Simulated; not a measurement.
zinc blende ZnSe, (001) cell, strained to Ge -1.0% (held in plane at the lattice of Ge strained by -1 %): strain -0.42 and -0.42 % in plane, +0.45 % along the normal after relaxing.

```
CELL_PARAMETERS angstrom
      4.03687     0.00000     0.00000
      0.00000     4.03687     0.00000
      0.00000     0.00000     5.75881
ATOMIC_POSITIONS crystal
  Zn 0.00000 0.00000 0.00000
  Se 0.50000 0.00000 0.25000
  Zn 0.50000 0.50000 0.50000
  Se 0.00000 0.50000 0.75000
```

Values marked by level come from PBE (plane waves to 420 eV, PAW); r2SCAN (plane waves to 500 eV, PAW); PBE with spin-orbit coupling (plane waves to 420 eV, PAW); HSE06 (plane waves to 420 eV, PAW); HSE06 with spin-orbit coupling (plane waves to 420 eV, PAW). Geometries and values that name no level are of the first. Values not marked SOC have no spin–orbit coupling; PBE gaps are too small against experiment. Its k-point mesh 8×8×6, Fermi–Dirac width 0.01 eV. HSE06 ran on meshes of its own (5×5×4, 4×4×3); its edges and gaps are taken over the mesh and over extra points off it, mostly where PBE has its edges.

All levels ran on one geometry.

```csv
level,mesh,gap (eV),valence edge over the mean potential (eV),conduction edge (eV)
PBE,8×8×6,1.16,1.41,2.57
r2SCAN,8×8×6,1.72,1.10,2.82
HSE06,5×5×4,___,___,___
PBE+SOC,8×8×6,1.03,1.54,2.57
HSE06+SOC,4×4×3,___,___,___
```

What belongs in the gaps?


- HSE06, gap (eV): 2.26
- HSE06, valence edge over the mean potential (eV): 0.78
- HSE06, conduction edge (eV): 3.04
- HSE06+SOC, gap (eV): 2.13
- HSE06+SOC, valence edge over the mean potential (eV): 0.92
- HSE06+SOC, conduction edge (eV): 3.05
